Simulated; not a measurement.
Amorphous Si₃₂N₄₀H₁₂

The cell was made by melting and quenching with the CHGNet potential and then relaxed with DFT. N atoms were pushed apart under 1.9 Å during the dynamics, to hinder bonds among them. The hot cell started wider than the set density and was brought back towards it in steps. It is the lowest in DFT energy of 2 quenches. It is a model cell: composition and starting density were chosen by hand, and all elements were melted together. No dispersion term was used.

Methods: PBE, scalar-relativistic without spin-orbit coupling; r2SCAN, scalar-relativistic without spin-orbit coupling; HSE06, scalar-relativistic without spin-orbit coupling. Geometry, pressure, stress and energy are those of the PBE run. Its sampling: a 2×2×2 Γ-centred mesh; Fermi-Dirac width 0.02 eV; no spin polarisation. Other functionals are single points at the zone centre (r2SCAN at 500 eV; exact exchange cut at the cell's faces), free to take moments where seeds were set. The usual formal charges leave 20 electrons over, so the level spacing at the Fermi energy parts defect or band states and needn't be the band gap. At PBE the levels at both edges of the gap are localised (band-tail or defect states), and the nearest spread-out levels lie 1.9 eV apart at the zone centre.

- Number of atoms in the cell = 84
- Density (volume relaxed, without dispersion) = 2.76 g/cm³
- Volume per atom = 10.54 Å³
- Pressure on a 2×2×2 Γ-centred mesh = 0.00 GPa
- Largest force and stress component on that mesh (the relaxation ran on the zone centre alone) = 0.16 eV/Å and 2.6 GPa
- Energy relative to beta Si3N4 + H2 gas + silicon (lowest mix at this level among the phases computed, not always the ambient ones) = 0.365 eV/atom
- Level spacing at the Fermi energy on a 2×2×2 Γ-centred mesh (PBE) = 0.54 eV
- Level spacing at the Fermi energy at the zone centre (PBE) = 0.55 eV
- Level spacing at the Fermi energy at the zone centre (r2SCAN) = 0.74 eV
- Level spacing at the Fermi energy at the zone centre (HSE06) = 1.19 eV

Neighbours within Si-Si 2.60 Å, Si-N 2.14 Å, Si-H 1.70 Å, N-N 1.70 Å, N-H 1.26 Å, H-H 0.90 Å count as bonded. Two cations that share two anions don't count as bonded, nor two that share one unless they lie closer than Si-Si 2.38 Å.

```
Quantity                                                                                                                   Value
---------------------------------  ---------------------------------------------------------------------------------------------
Mean coordination of Si by anions  3.53 (1 with 1, 3 with 2, 6 with 3, 22 with 4); 10 close contacts or bonds to cations besides
Mean coordination of N                                                                                3.05 (38 with 3, 2 with 4)
Mean coordination of H                                                                                          1.00 (12 with 1)
Mean Si-N bond                                                                             1.777 Å (spread 0.066 Å, 113 counted)
Mean Si-Si bond                                                                              2.368 Å (spread 0.089 Å, 5 counted)
```

Its density started from a set value of 2.76 g/cm³. The quench (nominally 500 K/ps over its main leg) was far faster than any real one, so the model tends to hold more defects than a real film. One small periodic cell is one sample of the glass; other quenches scatter about these values. The volume was free in the relaxation, at fixed shape. Stress components on the final sampling reach 2.6 GPa. On a 2×2×2 Γ-centred mesh force components of up to 0.16 eV/Å stay, since the relaxation ran on the zone centre alone.
